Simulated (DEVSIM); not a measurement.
System: Ni/Ta2O5/n-In0.53Ga0.47As capacitor, at 300 K.

| layer (left to right) | material | thickness (nm) | Nd (cm⁻³) |
|---|---|---|---|
| 1 | Ta2O5 | 6.50 | - |
| 2 | In0.53Ga0.47As | 7600 | 5.6e15 |

Metal gate on the left, work function 5.1 eV. Fixed charge at the semiconductor interface -2.6e11 cm⁻² (in units of +e); no interface traps.

The device is made up for the run: typed textbook-type constants, with dimensions and the other settings drawn at random. Values at 300 K.

```
parameter      Ta2O5  In0.53Ga0.47As
-------------  -----  --------------
gap (eV)         4.4            0.74
affinity (eV)    3.3            4.51
permittivity      24            13.9
Nc (cm⁻³)          -          2.1e17
Nv (cm⁻³)          -          7.7e18
```

Simulated with DEVSIM: 1D Poisson equation in equilibrium, Boltzmann statistics, complete ionisation; no quantum confinement or tunnelling. Metal contacts follow the ideal Schottky-Mott rule: no Fermi-level pinning, no interface dipoles.

The substrate doping was swept, all else fixed.

```
substrate doping (cm^-3)  threshold voltage (band bending 2φF) (V)  flat-band voltage (V)  minimum of the low-frequency capacitance (μF/cm²)
------------------------  ----------------------------------------  ---------------------  -------------------------------------------------
2.8e14                                                        0.13                   0.43                                             0.0122
5.6e14                                                        0.11                   0.45                                             0.0161
1.1e15                                                         ___                   0.47                                                ___
2.8e15                                                        0.06                   0.49                                             0.0305
5.6e15                                                        0.04                   0.51                                             0.0413
1.1e16                                                        0.02                   0.53                                             0.0542
```

**Question.** Some entries are withheld; supply them.

**Answer.** 
- 1.1e15, threshold voltage (band bending 2φF) (V): 0.09
- 1.1e15, minimum of the low-frequency capacitance (μF/cm²): 0.0209
